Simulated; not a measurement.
Cl on the 1x1 (110) surface of NiAl (cut with top plane Al + Ni), one in a 1x1 cell, energies for each (11.8 Å²). Energies are against ½ Cl2(g), without zero-point or thermal terms; each row is named by its start.

Host crystal: NiAl, a metal or without a clear band gap (PBE).

The numbers are results of PBE (plane waves to 420 eV, PAW), not measurements.

**Question.** Which site binds most strongly?
A) top Ni
B) hollow Al-Al-Ni
C) top Al

**Answer.** B, hollow Al-Al-Ni. Adsorption energies: hollow Al-Al-Ni -1.54 eV; top Al -1.21 eV; top Ni -0.99 eV.
